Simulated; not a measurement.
The reference is YN in the rock salt structure (space group Fm-3m, No. 225).

```xyz
2
Lattice="0.0000 2.4478 2.4478 2.4478 0.0000 2.4478 2.4478 2.4478 0.0000" Properties=species:S:1:pos:R:3 pbc="T T T"
N      0.0000     0.0000     0.0000
Y      2.4478     2.4478     2.4478
```

Cartesian axes are those of the cell as printed.

Level of theory: r2SCAN, PAW, 500 eV (no SOC).

Before the change:

| Item | Value |
|---|---|
| Valence-band top at Γ | 0.00, 0.00, 0.00 eV |
| Pressure | 0.00 GPa |
| Valley order | X along ⟨100⟩ 0.58 eV |

One thing is altered: uniaxial strain ε_xx = +2.13 %, all other strain components held at zero, atoms relaxed at fixed cell.

Question: Estimate the effect on the valence-band top at Γ.

Answer: The valence-band top at Γ (three highest levels, from the VBM) changes from 0.00, 0.00, 0.00 eV to 0.00, 0.00, -0.08 eV.

Question: What does the calculation give for the energy relative to the base after the change?

Answer: The energy rises by 6.4 meV/atom.

Question: How does this affect the pressure?

Answer: The pressure (mean of the normal stresses, compression positive) goes from zero to -3.27 GPa.

Question: How does this affect the valley order?

Answer: The valley order (the lowest conduction-band minima on the path, energy above the VBM, named in the base's zone) changes from X along ⟨100⟩ 0.58 eV to X along [010] 0.57 eV; X along [100] 0.63 eV.

The levels and masses belong to the bands next to the band gap. Whether these cells are dynamically stable was not tested.
